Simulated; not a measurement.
Worked example: zone-centre phonon calculation of FeAl (Pm-3m, 2 atoms in the cell).

Method of the run: LDA (PW92), default PAW files made with PBE (plane waves).

```
CELL_PARAMETERS angstrom
      2.91873     0.00000     0.00000
      0.00000     2.91873     0.00000
      0.00000     0.00000     2.91873
ATOMIC_POSITIONS crystal
  Al 0.50000 0.50000 0.50000
  Fe 0.00000 0.00000 0.00000
```

Reference input (self-consistent single point, DFT, LDA (PW92), plane waves, default PAW files made with PBE): basis.ecutwfc = 420 eV; kpoints.mp_grid.grid = 11 11 11; hamiltonian.xc = lda; hamiltonian.pseudopotentials = {kind: paw} (the program's default PAW files); scf.occupations.method = fermi_dirac; scf.occupations.width = 0.1 eV. This run's input differs from it in these lines:

Input:
```diff
@@ -12,3 +12,3 @@
   mp_grid:
-    grid: [11, 11, 11]
+    grid: [12, 12, 12]
 hamiltonian:
@@ -21,6 +21,5 @@
     width: 0.1
-output:
-  forces: true
-  eigenvalues: true
-  stress: true
+phonons:
+  method: dfpt
+  qmesh: [6, 6, 6]
```

Output, abridged:

```
SCF iter   1: F=—  HF=-4933.539012 eV  |F-HF|=—  |Δ(HF+E_count)|=         —  Δρ=9.54e-3  dr2=8.34e-3  ethr=1.77e-3  ⟨swp⟩=4.3  Hψ=5491  notcnv=0
all-band conjugate gradients solve this SCF's bands
preconditioner: auto → none
SCF iter   2: F=—  HF=-4933.537641 eV  |F-HF|=—  |Δ(HF+E_count)|=   1.37e-3  Δρ=3.70e-3  dr2=1.30e-3  ethr=4.39e-5  ⟨swp⟩=2.8  Hψ=2355  notcnv=0
SCF iter   3: F=—  HF=-4933.537389 eV  |F-HF|=—  |Δ(HF+E_count)|=   2.52e-4  Δρ=7.54e-4  dr2=1.37e-4  ethr=6.83e-6  ⟨swp⟩=1.4  Hψ=1499  notcnv=0
SCF iter   4: F=—  HF=-4933.537362 eV  |F-HF|=—  |Δ(HF+E_count)|=   2.78e-5  Δρ=1.55e-4  dr2=4.90e-6  ethr=7.23e-7  ⟨swp⟩=1.1  Hψ=1194  notcnv=0
SCF iter   5: F=—  HF=-4933.537356 eV  |F-HF|=—  |Δ(HF+E_count)|=   6.08e-6  Δρ=6.65e-6  dr2=3.12e-9  ethr=2.58e-8  ⟨swp⟩=2.3  Hψ=1484  notcnv=0
SCF iter   6: F=—  HF=-4933.537355 eV  |F-HF|=—  |Δ(HF+E_count)|=   6.09e-7  Δρ=8.98e-7  dr2=7.76e-11  ethr=1.64e-11  ⟨swp⟩=2.0  Hψ=1967  notcnv=0
SCF iter   7: F=-4933.537355 eV  HF=-4933.537355 eV  |F-HF|=5.46e-12  |Δ(HF+E_count)|=  2.27e-11  Δρ=1.94e-7  dr2=9.37e-12  ethr=1.00e-12  ⟨swp⟩=5.0  Hψ=4529  notcnv=0
SCF 1 converged in 7 iterations: F = -4933.537355 eV  dr2 = 9.37e-12
DFPT response loops at q = (0, 0, 0) (fractional): preconditioner auto → Kerker (q_TF=auto, 2.609 Å⁻¹) (partly filled bands, converged f_vac=0.000) …
DFPT response loops at q = (0, 0, 0.16666666666666666) (fractional): mixed as the last ones told, above
DFPT response loops at q = (0, 0, 0.3333333333333333) (fractional): mixed as the last ones told, above
DFPT response loops at q = (0, 0, -0.5) (fractional): mixed as the last ones told, above
DFPT response loops at q = (0, 0.16666666666666666, 0.16666666666666666) (fractional): mixed as the last ones told, above
   [... lines left out ...]
Free energy (F): -4933.537355 eV
Fermi energy:    12.930921 eV
   [... lines left out ...]
  largest difference from the sums on the solved wave vectors: F 3.76e-3 eV, S 4.93e-6 and C_V 1.18e-6 eV/K
  zero-point energy: 0.083861 eV/cell   skipped modes (ω ≤ 0): 3   left out of the sums: 3.62e-5 of the cell's modes …
```

The run converged in 7 iterations. 

Summary of the result:
| Item | Result |
|---|---|
| Free energy E − TS (on the zero of these files) | -4933.5374 eV |
| Fermi level (on the code's own zero) | 12.93 eV |
| Zone-centre frequencies (cm⁻¹; negative means imaginary) | 0, 0, 0, 299, 299, 299 |

The starting cell has typed, rounded lattice constants, without a prior relaxation at this level. Its lattice was rescaled by up to half a per cent. For non-magnetic LDA this cell is strongly stretched (the reference single point gives a pressure of about -18 GPa), so the frequencies belong to this fixed cell and not to the LDA equilibrium volume. Spin polarisation is off.

Cost on one core of a shared machine: roughly 20 min.
